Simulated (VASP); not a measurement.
ZnS: energy against volume

ZnS (zinc blende, F-43m, 18.594 Å³/atom and stress up to 0.13 GPa in the relaxed cell, cube axes along x, y and z) under an equal strain ε along all three axes. LDA in VASP (plane waves, PAW), 480 eV, 10×10×10 Γ-centred mesh, Gaussian smearing 0.05 eV; ions are relaxed, or left where forces stay under 0.02 eV/Å, within the symmetry of each cell. Against the start cell, which lies near the measured one, the relaxed cell differs by -6.1 % in volume; the values below rest on it.

Here V stands for volume and E for E less E0.

```
volume (Å³/atom)  E less E0 (meV/atom)  pressure (GPa)
----------------  --------------------  --------------
16.970                               ?               ?
17.501                           20.89            6.16
17.770                           11.83            4.50
18.042                            5.41            2.94
18.317                            1.51            1.49
18.594                            0.00            0.13
18.874                            0.76           -1.13
19.157                            3.69           -2.30
19.443                            8.66           -3.38
19.732                           15.57           -4.39
```

Fit E of the 9 rows that show it with the third-order Birch-Murnaghan form, a cubic in V^(-2/3). With u = V^(-2/3) - 0.143, the rows have u = 0.005351, 0.003850, 0.002371, 0.000912, -0.000521, -0.001933, -0.003326, -0.004699, -0.006053. Least squares gives E = 0.284 + 829.2·u + 559845·u² + 916118·u³. Residuals (row less fit): -0.002, 0.003, 0.001, 0.003, -0.004, -0.006, 0.004, 0.006, -0.004; standard error 0.005 (degrees of freedom: 5). Its minimum lies at u = -0.000742, so V0 = (0.142258)^(-3/2) = 18.64. There d²E/du² = 1116000 and d³E/du³ = 5497000, so B0 = (4/9) × 18.64^(-7/3) × 1116000 × 0.160218 = 86.3 GPa (the last factor turns the table's units into GPa).

### Question
Estimate the missing E (V = 16.970); what did the run itself give?

### Answer
u = 0.008430, so E = 0.284 + 829.2 × 0.008430 + 559845 × 0.008430² + 916118 × 0.008430³ = 47.608 meV/atom. The calculation gives 47.51 meV/atom, 0.098 meV/atom below the prediction (0.2 % of the range of E in the table). The row lies outside the fitted rows, so this is an extrapolation. The scatter of the fitted rows lies at the last printed digit.

Other structures, which can take over under pressure, weren't tried. The same form fitted to the pressure column gives B0' = 4.5. Rows are the converged runs of the series near zero and its far end; series whose fitted rows scatter by over a few per cent of the range, as at a crossing or softening among them, aren't shown in this form.
